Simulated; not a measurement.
**Formation energy of the neutral V_Sn in BaSnO3 (cubic perovskite, Pm-3m): levels of theory**

We look at the formation energy of the neutral V_Sn in BaSnO3 (cubic perovskite, Pm-3m). Reaction: 8 BaSnO3 (cubic perovskite) → cell A + Sn (white tin).

A: a supercell of 40 sites of BaSnO3 (cubic perovskite, Pm-3m) with one empty Sn site amid 6 O; partly filled levels with PBE (holes left by the missing Sn; the ideal host has a gap); spin state with PBE: parallel moments, net moment 3.3 μB a cell.

Setting: static, neutral cells (PAW) whose structures rest at the PBE level. The program runs with its PAW set soft_1. Other levels take these structures. The lattices are those relaxed with PBE, so at other levels the solids can be strained, which adds to the spread. Larger cells are relaxed from a start prepared with the learned potential CHGNet, on a coarser mesh till forces fall under 0.03 eV/Å, which some starts already meet. A dispersion term (D3(BJ), or D4 for r2SCAN) was computed beside these levels and is taken off wherever the name lacks it. Spin-orbit coupling is left out. No search over spin orders was made beyond those shown. Mesh and cell size may move defect energies by 0.1 eV or more. The value holds for the reservoirs listed; other chemical potentials shift it. The ideal host is held by its cubic symmetry.

| Method | value (eV) |
|---|---|
| PBE | 9.84 |
| PBE+D3(BJ) | 10.26 |
| LDA | 10.91 |
| PBEsol | [?] |
| RPBE | 9.34 |

**Question.** What belongs in the gaps?

**Answer.** 
- PBEsol, value (eV): 10.41

The levels shown span 1.57 eV, from RPBE (9.34) to LDA (10.91).
